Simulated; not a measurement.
A set of cells, compared by their density of states at the Fermi level.

Cell A: BN (Pm-3n), 12 atoms in the cell; this is a structure built by hand that this text hasn't matched to a measured one, k-point mesh 8×8×8 on the run's own vectors.
```xyz
12
Lattice="4.4402 0.0000 0.0000 0.0000 4.4402 0.0000 0.0000 0.0000 4.4402" Properties=species:S:1:pos:R:3 pbc="T T T"
B      1.1100     2.2201     0.0000
B      3.3301     2.2201     0.0000
B      0.0000     1.1100     2.2201
B      0.0000     3.3301     2.2201
B      2.2201     0.0000     1.1100
B      2.2201     0.0000     3.3301
N      1.1100     0.0000     2.2201
N      3.3301     0.0000     2.2201
N      2.2201     1.1100     0.0000
N      2.2201     3.3301     0.0000
N      0.0000     2.2201     1.1100
N      0.0000     2.2201     3.3301
```

Cell B: Li(BN)3 (Pm-3n), 14 atoms in the cell; this is a structure built by hand that this text hasn't matched to a measured one, k-point mesh 8×8×8 on the run's own vectors.
```xyz
14
Lattice="4.5668 0.0000 0.0000 0.0000 4.5668 0.0000 0.0000 0.0000 4.5668" Properties=species:S:1:pos:R:3 pbc="T T T"
B      1.1417     2.2834     0.0000
B      3.4251     2.2834     0.0000
B      0.0000     1.1417     2.2834
B      0.0000     3.4251     2.2834
B      2.2834     0.0000     1.1417
B      2.2834     0.0000     3.4251
N      1.1417     0.0000     2.2834
N      3.4251     0.0000     2.2834
N      2.2834     1.1417     0.0000
N      2.2834     3.4251     0.0000
N      0.0000     2.2834     1.1417
N      0.0000     2.2834     3.4251
Li     0.0000     0.0000     0.0000
Li     2.2834     2.2834     2.2834
```

Computed with an electronic-structure code (plane waves, PAW), the program's default PAW set, cutoff 420 eV, 500 eV for r2SCAN. The structures are at rest with PBE; other levels are single points on them. Neutral cells; Fermi-Dirac smearing of at most 0.05 eV in the solids, energies taken to zero width. The lattices are those relaxed with PBE, so at other levels the solids can be strained, which adds to the spread. The structures are the rest points that the relaxations reached, not proven lowest. A dispersion term ran beside these levels; it doesn't touch the electrons. Both spins, broadened by a Gaussian of 0.2 eV on the run's mesh.

Give the density of states at the Fermi level (states/eV per atom) at the level r2SCAN, cell by cell.


```json
[
 {"cell": "A", "r2SCAN": "0 (gapped)"},
 {"cell": "B", "r2SCAN": "0.23"}
]
```

With r2SCAN the value of B exceeds that of A by 0.23 states/eV per atom.

And at the other levels?


| system | PBE |
|---|---|
| A | 0 (gapped) |
| B | 0.24 |

With PBE the value of B exceeds that of A by 0.24 states/eV per atom.

The program is a quantum-chemistry and plane-wave code.
